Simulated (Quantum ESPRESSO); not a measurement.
## Effort and miss along a sweep of vacuum between outermost atoms (Å): a (101) slab of SnTe (cut from a parent of space group no. 225; 16 atoms in the cell)

Cell: a = 6.3430 Å, b = 8.9703 Å, c = 20.7581 Å, α = 90.00°, β = 90.00°, γ = 90.00°.

Method: PBE, GBRV 1.5 ultrasoft (PBE) pseudopotentials (plane waves; Quantum ESPRESSO).

Base settings: ecutwfc = 40 Ry; ecutrho = 200 Ry; occupations = smearing; smearing = cold; degauss = 0.0036749 Ry; mixing_mode = local-TF; potentials = {Sn: sn_pbe_v1.4.uspp.F.UPF, Te: te_pbe_v1.uspp.F.UPF}; K_POINTS = automatic 2 2 1 0 0 0; conv_thr = 1e-10 Ry; mixing_beta = 0.3.

Misses are taken against the tightest run, 18.0, which need not be fully converged itself. The energy is the free energy per atom.

The count of work is k-points × plane waves × bands × iterations; it is no time, and leaves out set-up, grids and terms that scale otherwise. Core times come from one kind of shared machine and are given to one figure; runs under 30 s give none.

The starting cell comes from a database of computed structures (which also holds hypothetical and non-ambient phases and stackings), without a prior relaxation at this level. The slab is cut from that crystal, and its faces are unrelaxed. Its lattice was rescaled in the plane by a random factor within 2.5 % of one. Spin polarisation is off, though cut faces can carry moments; a gap of a slab can lie between surface states. In the base run, forces exceed 1 eV/Å.

| vacuum between outermost atoms (Å) | energy less reference (meV/atom) | largest difference in the force on any atom (eV/Å) | count of work / reference | core time / reference (rough) |
|---|---|---|---|---|
| 3.0 | -55.07 | 0.868 | 0.38 | 0.3 |
| 4.0 | -20.59 | 0.212 | 0.38 | 0.3 |
| 5.0 | -7.70 | 0.057 | 0.44 | 0.3 |
| 6.0 | -3.02 | 0.019 | 0.43 | 0.3 |
| 8.0 | -0.39 | 0.003 | 0.49 | 0.4 |
| 10.0 | -0.05 | 0.000 | 0.59 | 0.5 |
| 12.0 | 0.00 | 0.000 | 0.72 | 0.7 |
| 14.0 | -0.01 | 0.000 | 0.77 | 0.8 |
| 15.0 | 0.00 | 0.000 | 0.84 | 0.9 |
| 18.0 | 0.00 | 0.000 | 1.0 | 1 |

Coarsest setting among those run that, with all tighter ones, holds the energy within 5 meV/atom of the reference: 6.0, off by 3.0 meV/atom; it needs 0.43 of the reference's count of work and about 0.3 of the reference's time.

Coarsest setting among those run that, with all tighter ones, holds the energy within 0.5 meV/atom of the reference: 8.0, off by 0.39 meV/atom; its saving against the reference is no more than about a factor of 2 in the count of work.

The step from 3.0 to 15.0: it takes the miss in the energy from 55 to 0.00 meV/atom, for 2.2 times the count of work and roughly 3 times the time.
